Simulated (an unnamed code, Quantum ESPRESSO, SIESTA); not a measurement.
SrFe2As2 (I4/mmm, 5 atoms in the cell) computed with different codes at matched settings

Self-consistent single point in the non-magnetic state (all moments zero). The low-temperature ground state is a stripe antiferromagnet with an orthorhombic cell, so these forces and pressures are not those of the ground state.

```
CELL_PARAMETERS angstrom
     -1.96205     1.96205     5.83556
      1.96205    -1.96205     5.83556
      1.96205     1.96205    -5.83556
ATOMIC_POSITIONS crystal
  Sr 0.00000 0.00000 0.00000
  Fe 0.25000 0.75000 0.50000
  Fe 0.75000 0.25000 0.50000
  As 0.64900 0.64900 0.00000
  As 0.35100 0.35100 0.00000
```

Shared settings, as the unnamed code writes them: kpoints.mp_grid.grid = 6 6 6; magnetization.spin_orbit = true; scf.occupations.method = gaussian; scf.occupations.width = 0.2 eV. Potentials and cutoffs stand in the table.

| code | model | pressure (GPa) | largest force (eV/Å) | cutoff |
|---|---|---|---|---|
| SIESTA | GGA PBEsol with spin-orbit coupling, numerical atomic orbitals DZP, PseudoDojo PBEsol fully relativistic norm-conserving potentials (rewritten from UPF to PSML) | – | 0.708 | grid 300 Ry |
| Quantum ESPRESSO | PBEsol, spin-orbit coupling, PSlibrary fully relativistic ultrasoft (PBE) pseudopotentials | -0.99 | 0.342 | 55 Ry |
| unnamed code | PBEsol with spin-orbit coupling, PAW files made with PBE | -2.12 | 0.169 | default |

A dash marks a value that a program does not give, or that is left out as unsure.

The spread over the programs that give each value: pressure within 1.13 GPa; largest force within 0.539 eV/Å.

SIESTA uses small atom-centred bases, whose incompleteness enters pressures, forces and empty levels differently from a plane-wave cutoff. The unnamed code's pressure is given at a fixed set of plane waves, as the other plane-wave codes print theirs; with its correction for the finite basis it is -2.05 GPa.

The starting cell comes from a database of computed structures (which also holds hypothetical and non-ambient phases and stackings), without a prior relaxation at this level.

Left out of this page: Elk (not drawn, or without a comparable value).

Keys are those of the unnamed code.
